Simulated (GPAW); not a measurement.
GPAW is run on Ba3Zn2As4 (C2/m, 9 atoms in the cell), and the run fails. The aim is a self-consistent single point with DFT PBEsol, plane waves, GPAW PAW datasets PBEsol (made by gpaw-setup).

Cell that was meant: a = 8.8002 Å, b = 8.8002 Å, c = 7.2789 Å, α = 112.44°, β = 112.44°, γ = 29.61°.

Part of the input:

```python
                         [11.101339, -0.000000, 5.610370],
                         [3.040177, -0.000000, 1.076922],
                         [6.757574, 0.000000, 4.546890],
                         [7.383942, 0.000000, 2.140402]])

calc = GPAW(mode=PW(800),
            xc='PBEsol',
```

Log, with long lists cut:

```
Input parameters:
  kpts: {gamma: True,
         size: (4, 4, 3)}
  maxiter: 120
  mode: {ecut: 800.0,
         name: pw}
  nbands: -17
  occupations: {name: methfessel-paxton,
                order: 1,
                width: 0.272}
  symmetry: {symmorphic: False,
             tolerance: 0.0005}
  xc: PBEsol

species:
  Ba:
    name: Barium
    Z: 56.0
    valence: 10
    core: 46
    charge: 0.0
    file: Ba.PBEsol.gz

    # Using partial waves for Ba as LCAO basis

  Zn:
    name: Zinc
    Z: 30.0
    valence: 12
    core: 18
    charge: 0.0
    file: Zn.PBEsol.gz

    # Using partial waves for Zn as LCAO basis

  As:
    name: Arsenic
    Z: 33.0
    valence: 5
    core: 28
    charge: 0.0
    file: As.PBEsol.gz

    # Using partial waves for As as LCAO basis

Reference energy: -1007055.447618  # eV

Spin-paired calculation

Convergence criteria:
 Maximum [total energy] change in last 3 cyles: 0.0005 eV / valence electron
 Maximum integral of absolute [dens]ity change: 0.0001 electrons / valence electron
 Maximum integral of absolute [eigenst]ate change: 4e-08 eV^2 / valence electron
 Maximum number of scf [iter]ations: 120

Traceback (most recent call last):
   [... frames left out ...]
ValueError: K-points can only be used with PBCs!
```

**Question.** Read the log: what does the program object to, and what is the fix?

**Answer.** The fault is periodic boundary conditions left out; here the program stops on it instead of giving results. To fix it, switch periodicity on. The program stopped before any SCF iteration.

The sound input it was made from differs as follows (other fixes are possible):
```diff
-                         [7.383942, 0.000000, 2.140402]])
+                         [7.383942, 0.000000, 2.140402]],
+              pbc=True)
```

With that input, the run converged in 18 iterations: free energy E − TS (from the program's reference atoms) -37.6807 eV; Fermi level (on the code's own zero) 6.38 eV; pressure -1.83 GPa; largest force (vector length) 0.118 eV/Å (DFT PBEsol, plane waves, GPAW PAW datasets PBEsol (made by gpaw-setup)).

On the sound input: the starting cell comes from a database of computed structures (which also holds hypothetical and non-ambient phases and stackings), without a prior relaxation at this level. The run gives no clean gap (levels at the Fermi energy touch, overlap or are partly filled at this smearing), which alone does not show that the compound is a metal. Without a gap this mesh is coarse (it stands for a supercell whose shortest vector is 18 Å).
